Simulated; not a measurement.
Ni3Sn (space group Pmmn, No. 59; non-magnetic; a cell from a computed database, its experimental status unchecked)

Space group Pmmn, origin choice 1 (No. 59); a = 4.208 Å, b = 5.258 Å, c = 4.490 Å, α = β = γ = 90.00°

```json
[
 {"atom": "Ni", "site": "4e", "symmetry": "m..", "x": "0.0000", "y": "0.2479", "z": "0.1675"},
 {"atom": "Ni", "site": "2b", "symmetry": "mm2", "x": "0.5000", "y": "0.0000", "z": "0.3049"},
 {"atom": "Sn", "site": "2a", "symmetry": "mm2", "x": "0.0000", "y": "0.0000", "z": "0.6688"}
]
```

Calculations: PBEsol, no spin-orbit coupling. k-mesh 11×9×10 (Γ-centred); smearing 0.05 eV (Fermi–Dirac).

| Quantity | Value |
|---|---|
| Volume per atom | 12.42 Å³ |
| Density | 9.85 g/cm³ |
| Band gap | zero |
| Total energy | -5841.384 eV/atom (σ→0; compares only within this code and set-up) |

Whether these cells are dynamically stable was not tested. Seeded moments were not kept for the base. The final runs are not spin-polarised.
